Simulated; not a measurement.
**A computed series for CdSiP2: pressure series**

Start from CdSiP2 in the chalcopyrite structure (space group I-42d, No. 122).

```yaml
crystal:
  lattice:
    - [-2.84718, 2.84718, 5.24082]
    - [2.84718, -2.84718, 5.24082]
    - [2.84718, 2.84718, -5.24082]
  atoms:
    - { symbol: Cd, position: [0.75000, 0.25000, 0.50000] }
    - { symbol: Cd, position: [0.00000, 0.00000, 0.00000] }
    - { symbol: Si, position: [0.25000, 0.75000, 0.50000] }
    - { symbol: Si, position: [0.50000, 0.50000, 0.00000] }
    - { symbol: P, position: [0.17117, 0.12500, 0.54617] }
    - { symbol: P, position: [0.57883, 0.62500, 0.45383] }
    - { symbol: P, position: [0.37500, 0.82883, 0.95383] }
    - { symbol: P, position: [0.87500, 0.42117, 0.04617] }
```

Cell and atoms are relaxed at each pressure.

The values are results of Kohn–Sham DFT with the r2SCAN functional, run with PAW and 500 eV plane waves, without spin-orbit coupling, not measurements.

Computed cases, in order: pressure −2 GPa; pressure −1 GPa; 0 GPa (base); pressure 0.9 GPa; pressure 2.1 GPa; pressure 4.5 GPa; pressure 9 GPa; pressure 15 GPa; pressure 22.5 GPa; pressure 30 GPa.

Question: Between which two neighbouring cases does the band gap open or close?

Answer: Between pressure 22.5 GPa (0.92 eV) and pressure 30 GPa (zero). The whole series: pressure −2 GPa: 1.66 eV; pressure −1 GPa: 1.63 eV; 0 GPa (base): 1.60 eV; pressure 0.9 GPa: 1.58 eV; pressure 2.1 GPa: 1.54 eV; pressure 4.5 GPa: 1.48 eV; pressure 9 GPa: 1.35 eV; pressure 15 GPa: 1.18 eV; pressure 22.5 GPa: 0.92 eV; pressure 30 GPa: zero.

The mesh was chosen for an insulator and is coarse for the gapless case. Between 22.5 and 30 GPa the relaxed cell collapses: it shortens abruptly along c and widens along a. The gap thus closes with a jump to another structure, not by smooth narrowing within the chalcopyrite structure. Load acts through the strain it causes; cell and atoms are relaxed under it. Whether these cells are dynamically stable was not tested. No other starting phases were tried under pressure. All final runs are without spin polarisation. The zero or small gap of CdSiP2 under pressure 30 GPa can change with the level of theory.
